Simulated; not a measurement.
Step 3 of the relaxation of Zn vacancy + 2 H in wurtzite ZnO, charge 0: positions (Å) and forces (eV/Å). These are PBE, PAW (plane waves to 420 eV) values and carry that method's errors. 2×2×2 shifted k-points, no spin polarisation. The relaxation began from host sites, with small random moves. Other starts of this defect can end lower.

```
97
Lattice="9.8385 0.0000 0.0000 0.0000 11.3605 0.0000 0.0000 0.0000 10.5876" Properties=species:S:1:pos:R:3:forces:R:3 pbc="T T T"
Zn    -0.0169     3.7439     2.5474   -0.0269    0.1389    0.0793
Zn     1.5949     0.9391     2.5645    0.0453    0.0349    0.0277
Zn     1.6770     4.7511     5.3206    0.0247    0.0496    0.0683
O     -0.0138     1.8864     1.9638   -0.0820   -0.1139   -0.0567
O     -0.0299     3.8264     4.6424   -0.1531   -0.3741    0.2079
O      1.6623     0.9110     4.6515   -0.3231   -0.0455    0.2071
O      1.6254     4.7289     2.0175    0.0010   -0.0353   -0.0053
Zn    -0.0141     1.8849    10.5234   -0.0063   -0.0026    0.0428
Zn     0.0125     3.7327     7.9064   -0.0622    0.0898    0.0468
Zn     1.6136     0.9694     7.9167   -0.0217    0.0027   -0.0032
Zn     1.6332     4.7319    10.5823    0.0143    0.0058   -0.0059
O      0.0521     1.9162     7.2348    0.0055   -0.0447    0.0298
O     -0.0027     3.7965     9.9393   -0.0006   -0.0009   -0.0131
O      1.6444     0.9407     9.9423    0.0286    0.0021    0.0028
O      1.6433     4.7417     7.3046    0.0066    0.0142   -0.0369
Zn    -0.0110     7.5691     5.2980    0.0217    0.0245   -0.0246
Zn    -0.0183     9.4634     2.6448    0.0307    0.0372   -0.0789
Zn     1.6348     6.6307     2.6353    0.0141   -0.0010    0.0364
Zn     1.6451    10.3021     5.3145    0.0638   -0.0198    0.0391
O     -0.0008     7.5707     2.0008   -0.0141    0.0010   -0.0143
O      0.0000     9.4560     4.6425   -0.0504    0.0057    0.0441
O      1.6360     6.6167     4.6506   -0.0183    0.0059   -0.0110
O      1.6398    10.4088     2.0059   -0.0189   -0.0537   -0.0045
Zn    -0.0021     7.5785    10.5782    0.0136   -0.0033    0.0184
Zn    -0.0042     9.4821     7.9260   -0.0050   -0.0364    0.0385
Zn     1.6452     6.6293     7.9452   -0.0387    0.0526    0.0035
Zn     1.6414    10.4112    10.5696    0.0037   -0.0127    0.0308
O      0.0031     7.5771     7.2964    0.0294   -0.0138    0.0269
O      0.0065     9.4638     9.9370    0.0008    0.0031   -0.0472
O      1.6430     6.6278     9.9513   -0.0163   -0.0145   -0.0116
O      1.6506    10.4129     7.3009    0.0189   -0.0063   -0.0551
Zn     3.3269     1.9112     5.3302    0.0727    0.0479    0.0259
Zn     3.2724     3.7777     2.6461    0.0090    0.0362   -0.0759
Zn     4.9241     0.9529     2.6418    0.0195   -0.0027   -0.0131
Zn     4.9102     4.7231     5.2896    0.0375    0.0547    0.0348
O      3.2583     1.8844     2.0164    0.0081   -0.0087    0.0174
O      3.2637     3.7810     4.6522   -0.0128   -0.0470   -0.0178
O      4.9131     0.9588     4.6464    0.0089    0.0005    0.0018
O      4.9082     4.7323     2.0018   -0.0346   -0.0169    0.0172
Zn     3.2794     1.8878    10.5867    0.0032   -0.0105   -0.0446
Zn     3.2798     3.7882     7.9472   -0.0116   -0.0202    0.0260
Zn     4.9461     0.9581     7.9281   -0.0312   -0.0553    0.0133
Zn     4.9188     4.7303    10.5806   -0.0066    0.0162   -0.0016
O      3.2848     1.8974     7.3083    0.0760   -0.0178   -0.0134
O      3.2747     3.7842     9.9499    0.0001    0.0123    0.0404
O      4.9164     0.9486     9.9368   -0.0088    0.0107    0.0080
O      4.9129     4.7330     7.2971    0.0433   -0.0005   -0.0379
Zn     3.2893     7.5659     5.2906   -0.0109    0.0017   -0.0102
Zn     3.2911     9.4695     2.6311   -0.0079   -0.0012    0.0110
Zn     4.9170     6.6251     2.6435    0.0271    0.0116   -0.0235
Zn     4.9475    10.4249     5.2843   -0.0069    0.0018   -0.0092
O      3.2785     7.5721     2.0048   -0.0160   -0.0039   -0.0015
O      3.3020     9.4615     4.6437   -0.0167   -0.0036   -0.0148
O      4.9225     6.6199     4.6479   -0.0062   -0.0279    0.0194
O      4.9256    10.4186     1.9990   -0.0087    0.0061    0.0004
Zn     3.2823     7.5730    10.5830    0.0116    0.0157    0.0098
Zn     3.2945     9.4731     7.9399    0.0070    0.0137    0.0192
Zn     4.9204     6.6253     7.9378    0.0347    0.0326   -0.0234
Zn     4.9268    10.4191    10.5786    0.0114   -0.0006   -0.0029
O      3.2822     7.5787     7.2938   -0.0063   -0.0236    0.0091
O      3.2861     9.4658     9.9470   -0.0017   -0.0092   -0.0113
O      4.9197     6.6274     9.9418   -0.0044   -0.0285    0.0114
O      4.9257    10.4190     7.2878   -0.0175    0.0161    0.0118
Zn     6.6431     1.8770     5.2564   -0.0630   -0.0755    0.0759
Zn     6.5500     3.7795     2.6283   -0.0052   -0.0194    0.0156
Zn     8.1747     0.9241     2.6682    0.0955    0.1051   -0.0140
Zn     8.1057     4.7817     5.3288   -0.0472    0.0862   -0.0411
O      6.5532     1.8993     1.9768   -0.0380   -0.0162   -0.0291
O      6.5436     3.7854     4.6395    0.0079    0.0516   -0.0197
O      8.2164     0.9543     4.6051   -0.0255   -0.0348    0.0565
O      8.1905     4.7355     2.0030    0.0368   -0.0284   -0.0036
Zn     6.5697     1.8872    10.5560    0.0239   -0.0226    0.0171
Zn     6.5615     3.7744     7.9274   -0.0308    0.0053    0.0324
Zn     8.2824     0.9985     7.8387   -0.0566   -0.0571   -0.0118
Zn     8.1942     4.7319    10.5739   -0.0077    0.0192   -0.0482
O      6.5692     1.8953     7.2793    0.0199    0.0325   -0.0603
O      6.5549     3.7905     9.9362    0.0015    0.0065   -0.0058
O      8.1958     0.9477     9.8875   -0.0056    0.0065   -0.0061
O      8.1981     4.7398     7.3054    0.0585    0.0177   -0.0105
Zn     6.5558     7.5895     5.2871   -0.0040    0.0476    0.0009
Zn     6.5707     9.4750     2.6415    0.0265    0.0260   -0.0270
Zn     8.1929     6.6305     2.6280    0.0037    0.0151    0.0146
Zn     8.2063    10.4916     5.2833    0.0751   -0.0071   -0.0728
O      6.5542     7.5780     2.0003   -0.0156   -0.0294    0.0048
O      6.5765     9.4711     4.6423   -0.0319   -0.0172    0.0116
O      8.1952     6.6347     4.6382   -0.0042   -0.0602    0.0115
O      8.2053    10.4118     1.9644   -0.0306   -0.0768   -0.0038
Zn     6.5560     7.5793    10.5822    0.0048    0.0301   -0.0137
Zn     6.5679     9.4772     7.9263    0.0365    0.0332   -0.0254
Zn     8.2011     6.6399     7.9453   -0.0033   -0.0404   -0.0032
Zn     8.2017    10.4272    10.5443   -0.0133    0.0245    0.0354
O      6.5609     7.5768     7.2914   -0.0232   -0.0322    0.0115
O      6.5585     9.4677     9.9298   -0.0081   -0.0238    0.0242
O      8.1974     6.6306     9.9471   -0.0095   -0.0057    0.0126
O      8.2056    10.4194     7.2850   -0.0162    0.0093    0.0356
H     -0.1657     2.9379     5.0699    0.1022    0.3827   -0.2654
H      0.8333     1.2191     5.1042    0.2998   -0.0412   -0.2557
```

The cell's energy here lies 0.030 eV above the relaxed end, reached after 6 steps.
